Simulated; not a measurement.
Structure of liquid or glassy (it is in mid-quench) Ta16O39 (periodic cell): The frame is taken from the quench, at a set temperature of 1170 K (mean kinetic temperature of the ramp that ends there 1455 K), run with the CHGNet potential and a short-range wall. O atoms were pushed apart under 1.9 Å during the dynamics, to hinder bonds among them. The volume is set by the preparation, not predicted. It is a model cell: composition and starting density were chosen by hand, and all elements were melted together. Formal charges leave 2 electrons over. Levels lie close to the Fermi energy in this frame, and no moments were tried. The stretch lasted under a few ps.

```xyz
55
Lattice="9.2877 0.0000 0.0000 0.0000 9.2877 0.0000 0.0000 0.0000 9.2877" Properties=species:S:1:pos:R:3 pbc="T T T"
Ta     5.8008     0.7166     5.9529
Ta     6.8374     5.7393     2.1265
Ta     3.5336     4.9085     3.5419
Ta     0.3416     6.0797     4.0254
Ta     2.5687     8.6768     4.1557
Ta     1.4453     2.7315     5.0494
Ta     2.6377     0.1767     7.5589
Ta     0.0422     6.9651     7.9339
Ta     4.0088     2.5116     0.9286
Ta     7.6537     0.2584     0.0038
Ta     1.3535     4.8109     1.3250
Ta     0.2484     3.1884     8.1862
Ta     4.9868     7.3226     8.5402
Ta     6.2864     4.6067     7.8396
Ta     7.2135     3.5305     4.4614
Ta     6.3003     0.1514     2.9667
O      5.2442     3.3675     9.1090
O      9.0026     5.7145     1.9330
O      0.6158     5.2939     8.7172
O      2.6083     6.5459     4.1363
O      3.1214     3.7513     5.2146
O      3.1968     7.4992     8.8950
O      1.1655     4.4416     3.5001
O      1.8330     1.3013     3.9178
O      7.4367     5.9743     7.6104
O      5.6453     8.6534     0.5788
O      9.0612     1.3809     8.6805
O      5.9006     1.6807     4.1827
O      3.2261     3.6660     2.2099
O      2.6796     5.8595     1.6581
O      7.5382     1.0143     1.6547
O      2.3891     8.4556     5.9772
O      7.7799     5.5776     4.1760
O      5.1038     5.5256     2.9917
O      0.9605     8.5525     8.0057
O      8.0574     3.7698     9.0104
O      5.9425     5.9662     0.4785
O      4.9624     8.2209     6.9180
O      8.7013     2.5514     4.1963
O      5.0788     1.6141     2.0274
O      8.1161     7.7875     9.1675
O      6.1093     3.7662     6.0143
O      6.8488     3.6931     2.5583
O      7.0166     7.5127     2.6964
O      4.0190     1.2503     6.2630
O      1.7077     1.7112     6.7411
O      4.7138     5.5650     7.6056
O      7.0305     1.1404     7.5205
O      1.7729     3.2249     0.1895
O      6.7894     8.9102     4.7135
O      0.6688     7.8924     3.3785
O      4.1550     8.8153     3.4414
O      0.2215     6.5704     6.0834
O      3.0990     1.1455     9.0460
O      0.1058     3.7684     6.2869
```

Computed with PBE, scalar-relativistic without spin-orbit coupling (plane waves to 420 eV, PAW). Sampling: the zone centre alone; Fermi-Dirac width 0.1 eV; no spin polarisation. One k-point is coarse where levels lie close to the Fermi energy, as here: forces can move by some tenths of an eV/Å on a denser mesh.

Question: What static pressure (without the ions' kinetic part) does the frame have on this sampling and cutoff?

Answer: 0.53 GPa

Question: List the forces that the calculation returns.

Answer: 
```csv
atom,Fx,Fy,Fz
Ta1,0.11,0.37,3.19
Ta2,1.89,-0.32,0.23
Ta3,-3.14,1.92,3.71
Ta4,-0.38,5.18,1.32
Ta5,-5.66,-1.72,-0.34
Ta6,-0.45,0.75,1.49
Ta7,0.43,-0.26,-0.13
Ta8,-0.67,-3.41,-2.79
Ta9,0.41,-1.25,-3.14
Ta10,-2.00,2.27,-2.44
Ta11,-2.94,-1.12,-0.20
Ta12,0.73,-1.19,-1.43
Ta13,-2.20,0.36,1.86
Ta14,-1.33,-1.71,0.05
Ta15,-0.50,0.41,-3.41
Ta16,-1.80,-1.32,-2.55
O17,-0.83,-0.64,0.52
O18,-0.29,0.15,-0.21
O19,1.64,1.01,0.37
O20,0.40,-0.58,0.43
O21,-0.90,0.31,-2.15
O22,0.85,1.20,-0.95
O23,1.30,-1.92,-0.15
O24,0.83,-1.43,0.18
O25,1.17,1.30,-0.73
O26,1.40,0.75,-1.04
O27,0.99,0.28,0.70
O28,0.85,2.23,2.05
O29,-0.52,-2.10,-0.70
O30,1.78,2.33,0.45
O31,0.10,-0.31,2.50
O32,0.56,-0.88,-2.10
O33,-0.56,-2.29,1.05
O34,1.34,0.81,0.75
O35,0.93,0.85,0.08
O36,-2.21,0.17,-0.42
O37,0.84,-0.75,0.14
O38,1.29,2.10,-1.15
O39,1.70,-0.67,0.90
O40,-0.54,-0.92,-0.55
O41,0.24,-0.76,0.60
O42,0.62,0.21,1.85
O43,0.09,1.72,1.15
O44,-1.01,0.86,-0.76
O45,1.30,-1.06,0.17
O46,-1.50,0.98,-0.32
O47,0.42,-0.11,-0.24
O48,-2.70,-1.35,-1.48
O49,-0.24,0.42,0.06
O50,0.34,-1.23,1.15
O51,1.02,-0.61,1.10
O52,3.91,0.43,-1.10
O53,0.55,0.21,-0.76
O54,1.73,1.20,2.33
O55,0.63,-0.87,0.87
```
(forces in eV/Å)
